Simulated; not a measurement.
Al2Pt, response to strain

The reference is Al2Pt (space group Fm-3m, No. 225; a = 5.9465 Å; relaxed with 0.1 eV smearing). Axes: x, y, z lie along the cube axes.

Strains are applied to the cell and any free atomic positions relax.

Computed with Kohn–Sham DFT with the PBE functional, run with PAW and 420 eV plane waves, no spin-orbit coupling.

Notes on the quantities. energy relative to the base: free energy F.

| variant | energy relative to the base | shortest interatomic distance | largest internal atomic displacement |
|---|---|---|---|
| base | 0 meV/atom | 2.575 Å | – |
| tensor shear ε_xy = +1.14 % | +1.3 meV/atom | 2.567 Å | 0.020 Å |
| tensor shear ε_xy = +1.43 % | +2.1 meV/atom | 2.565 Å | 0.026 Å |
| tensor shear ε_xy = +0.86 % | +0.7 meV/atom | 2.569 Å | 0.015 Å |
| tensor shear ε_xy = +2.00 % | +4.0 meV/atom | 2.562 Å | 0.036 Å |
| tensor shear ε_xy = +1.71 % | +2.9 meV/atom | 2.564 Å | 0.031 Å |
| tensor shear ε_xy = +0.57 % | +0.3 meV/atom | 2.571 Å | 0.010 Å |
| tensor shear ε_xy = +0.29 % | +0.1 meV/atom | 2.573 Å | – |

No phonon test of stability was made. The final runs are not spin-polarised.
